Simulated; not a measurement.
Start from BP in the zinc blende structure (space group F-43m, No. 216; a = 4.537 Å).

Level of theory: DFT with r2SCAN, PAW potentials and a 500 eV plane-wave cutoff, no spin-orbit coupling.

Base values:

Volume per atom: 11.67 Å³
Hole mass: 0.24, 0.24, 0.32 mₑ (at Γ)

Now apply this change: cell and atoms relaxed at a pressure of 9 GPa.

Q: Estimate the effect on the volume per atom and hole mass.

A: The volume per atom falls by 0.55 Å³ to 11.12 Å³; the hole mass (degenerate bands, along [100]) changes from 0.24, 0.24, 0.32 mₑ (at Γ) to 0.24, 0.24, 0.34 mₑ (at Γ).

The levels and masses belong to the bands next to the band gap. Load acts through the strain it causes; cell and atoms are relaxed under it. Effective masses come from finite differences of ±0.01 Å⁻¹. No phonon test of stability was made. Competing high-pressure phases were not computed.
